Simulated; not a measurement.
## monolayer 1H WS2: the defect H interstitial started on S

All values below come from PBE, PAW (plane waves to 420 eV). Set-up: 48-site cell; 3×3×1 Γ-centred k-points; start: bound to S, open side; no spin–orbit coupling; not converged in cell size; relaxed from one start, so a lower configuration may exist.

Neighbours after relaxation, in Å: of the H atom: S 1.44, S 2.53, S 2.53, W 3.10, W 3.10.

Formation energies E_f are those of the neutral cell. Chemical conditions: S-rich (Δμ(H) = -0.15 eV, bounded by H2S molecule; only phases computed here count, gases as isolated molecules at 0 K). Reference phases: H: H2 molecule in a box.

The name describes the start; the neighbours show where the atoms ended.

| charge | moment (μB) | point group | largest move off a lattice site (Å) | E_f, S-rich (eV) |
|---|---|---|---|---|
| 0 | 1.0 | Cs | 0.20 | 2.01 |

Point groups are those of the whole cell at tolerances of 0.03 and 0.1 Å ("near" where only the looser one holds); none is given for unsettled states.
